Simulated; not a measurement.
Consider a (10-10) superlattice of 6 layers of MgS and 2 of MgSe (both in the wurtzite type), in-plane lattice that of MgS; the cell holds Mg16S12Se4 (MgS and MgSe held in this type, which need not be the stable form).

Level of theory: PBE (plane waves to 420 eV, PAW). No spin–orbit coupling; PBE gaps are too small against experiment. Its k-point mesh 6×4×1, Fermi–Dirac width 0.01 eV.

Predict its period and gap.


| Item | Value |
|---|---|
| period | 28.83 Å |
| in-plane lattice vector | 4.054 Å |
| strain of bulk MgSe held on this lattice, in plane and along the normal | -4.77 and -5.41 %, then +5.39 % |
| PBE gap of the superlattice over the mesh and listed points off it | 2.71 eV |
